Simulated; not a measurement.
Step 3 of the relaxation of Os interstitial started as a split pair with Os in hcp Os, charge 0: positions (Å) and forces (eV/Å). Method: PBE, PAW (plane waves to 420 eV). 4×4×4 shifted k-points, no spin polarisation. The relaxation began from host sites. No random moves were made, so the site's symmetry is held. Other starts of this defect can end lower.

```
49
Lattice="8.2627 0.0000 0.0000 0.0000 9.5409 0.0000 0.0000 0.0000 8.6930" Properties=species:S:1:pos:R:3:forces:R:3 pbc="T T T"
Os     0.0000     3.4081     3.4317    0.0000    4.1454    1.8443
Os     1.5642     0.6822     3.4315    3.4815   -2.1613    1.8359
Os     1.3753     3.9959     1.0866   -0.0168    0.0238    0.0000
Os     0.0000     1.5912     5.4331    0.0000    0.0658    0.0000
Os     0.0000     3.4081     7.4345    0.0000    4.1454   -1.8443
Os     1.5642     0.6822     7.4347    3.4815   -2.1613   -1.8359
Os     1.4283     4.0123     5.4331    0.7163    0.1777    0.0000
Os     0.0000     6.3608     1.0866    0.0000   -0.0861    0.0000
Os     0.0000     7.9477     3.2505    0.0000   -0.0361   -0.0641
Os     1.3907     5.5889     3.2588    0.2327    0.2924   -0.0746
Os     1.3932     8.7372     1.0866   -0.0076    0.0593    0.0000
Os     0.0000     6.3542     5.4331    0.0000    0.4225    0.0000
Os     0.0000     7.9477     7.6157    0.0000   -0.0361    0.0641
Os     1.3907     5.5889     7.6074    0.2327    0.2924    0.0746
Os     1.3811     8.6816     5.4331   -0.1303   -0.7589    0.0000
Os     2.7711     1.5744     1.0866    0.0089   -0.0879    0.0000
Os     2.7597     3.1853     3.2493    0.0450   -0.0137   -0.1454
Os     4.1313     0.7978     3.2559    0.0000    0.1764   -0.1835
Os     4.1313     3.9723     1.0866    0.0000   -0.0190    0.0000
Os     2.7908     1.6215     5.4331    0.5986    0.5311    0.0000
Os     2.7597     3.1853     7.6169    0.0450   -0.0137    0.1454
Os     4.1313     0.7978     7.6103    0.0000    0.1764    0.1835
Os     4.1313     3.9821     5.4331    0.0000   -0.3295    0.0000
Os     2.7509     6.3601     1.0866   -0.0617   -0.0035    0.0000
Os     2.7676     7.9321     3.2592    0.1649   -0.2752   -0.1061
Os     4.1313     5.5458     3.2555    0.0000   -0.0378   -0.0628
Os     4.1313     8.7377     1.0866    0.0000    0.1208    0.0000
Os     2.7742     6.3595     5.4331   -0.0137    0.0337    0.0000
Os     2.7676     7.9321     7.6071    0.1649   -0.2752    0.1061
Os     4.1313     5.5458     7.6107    0.0000   -0.0378    0.0628
Os     4.1313     8.7480     5.4331    0.0000   -0.1327    0.0000
Os     5.4916     1.5744     1.0866   -0.0089   -0.0879    0.0000
Os     5.5030     3.1853     3.2493   -0.0450   -0.0137   -0.1454
Os     6.6985     0.6822     3.4315   -3.4815   -2.1613    1.8359
Os     6.8874     3.9959     1.0866    0.0168    0.0238    0.0000
Os     5.4719     1.6215     5.4331   -0.5986    0.5311    0.0000
Os     5.5030     3.1853     7.6169   -0.0450   -0.0137    0.1454
Os     6.6985     0.6822     7.4347   -3.4815   -2.1613   -1.8359
Os     6.8344     4.0123     5.4331   -0.7163    0.1777    0.0000
Os     5.5118     6.3601     1.0866    0.0617   -0.0035    0.0000
Os     5.4951     7.9321     3.2592   -0.1649   -0.2752   -0.1061
Os     6.8720     5.5889     3.2588   -0.2327    0.2924   -0.0746
Os     6.8695     8.7372     1.0866    0.0076    0.0593    0.0000
Os     5.4885     6.3595     5.4331    0.0137    0.0337    0.0000
Os     5.4951     7.9321     7.6071   -0.1649   -0.2752    0.1061
Os     6.8720     5.5889     7.6074   -0.2327    0.2924    0.0746
Os     6.8816     8.6816     5.4331    0.1303   -0.7589    0.0000
Os     0.0000     1.5949     0.0122    0.0000    0.0715    2.7632
Os     0.0000     1.5949     2.1610    0.0000    0.0715   -2.7632
```

The cell's energy here lies 1.82 eV above the relaxed end, reached after 9 steps.
